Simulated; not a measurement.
# Fault energy along a straight shift: fcc Ag, (100) plane

A periodic column of 6 atoms of fcc Ag, 12.4 Å high, is shifted on one (100) plane along ½⟨110⟩ by a part s of the full lattice translation (2.93 Å), which needn't be a system on which this crystal slips. Atoms relax along the normal alone. The height of the cell is held, which stores elastic energy in the column and can raise γ by a tenth or more near the midpoint. γ counts from the perfect crystal, is rounded to 10 mJ/m² and is symmetric about s = 0.5. Two Fourier terms, γ = A·sin²(πs) + B·sin²(2πs), make γ/x = (A + 4B) - 4B·x a line in x = sin²(πs), since sin²(2πs) = 4x(1 - x). Method: PBE (plane waves to 420 eV, PAW). All rows share a 14×14×4 k mesh and Fermi-Dirac smearing of 0.1 eV (energies taken to zero smearing), without spin polarisation or spin-orbit coupling. Tilting the cell moves the k points along the normal.

```csv
s,x,γ/x (J/m²),γ (mJ/m²)
0.10,0.095,0.84,80
0.16,0.232,0.73,170
0.22,0.406,0.64,260
0.28,0.594,0.57,340
0.34,0.768,0.53,410
0.50,1.000,?,?
```

Fit γ/x of the 5 rows that show it with a straight line. With u = x - 0.42, the rows have u = -0.32500, -0.18800, -0.01400, 0.17400, 0.34800. Means: u -0.0010000, γ/x 0.662. About the means, the sum of products is -0.13227 and the sum of squares of u is 0.29254; the slope is their ratio. Least squares gives γ/x = 0.662 - 0.452·u. Residuals (row less fit): 0.031, -0.017, -0.028, -0.013, 0.025; standard error 0.031 (degrees of freedom: 3). The slope is -4B, so B = 0.11 J/m².

### Question
What does the fit predict for γ/x at x = 1.000, and how far is the calculated value from it?

### Answer
u = 0.58000, so γ/x = 0.662 - 0.452 × 0.58000 = 0.400 J/m². The calculation gives 0.48 J/m², 0.080 J/m² above the prediction (22.2 % of the range of γ/x in the table). The row lies outside the fitted rows, so this is an extrapolation.

A run at s = 0.41 isn't shown. The withheld row is the midpoint of the path, where γ/x = γ = A; a path off this straight line can cost less. Only series are tabulated that rise all the way to the midpoint and whose fitted rows scatter about the line by under 15 % of the table's range (standard error). Where residuals curve, a third Fourier term may be missing.

Each row is one calculation, so residuals can be the form's limits or numerical noise.
